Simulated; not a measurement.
CrF2 (P2₁/c, No. 14) was calculated with PBE+U (ortho-atomic projectors) (plane waves, PAW).

Numerical settings: plane-wave cutoff 500 eV, 14×8×8 k mesh (along the axes of the cell as run), Fermi–Dirac smearing 0.05 eV, U_eff Cr 3.7 eV, spin-polarised start, scalar-relativistic PAW data made under PBE.

Cell (relaxed at this level):

```
CELL_PARAMETERS angstrom
      3.62419     0.00000     0.02624
      0.00000     4.78762     0.00000
     -2.96274     0.00000     4.79115
ATOMIC_POSITIONS crystal
  Cr 0.00000 0.50000 0.50000
  Cr 0.00000 0.00000 0.00000
  F  0.24442 0.20017 0.79495
  F  0.75558 0.79983 0.20505
  F  0.75558 0.70017 0.70505
  F  0.24442 0.29983 0.29495
```

Question: Predict the band gap.

Answer: 
* **band gap**: 2.75 eV (on the SCF k mesh)

Note: the magnetic order was assumed, not searched for or taken from measurement; the volume lies 7 % above that of the published cell.

Computed values are for the static lattice.

The program is a first-principles code.
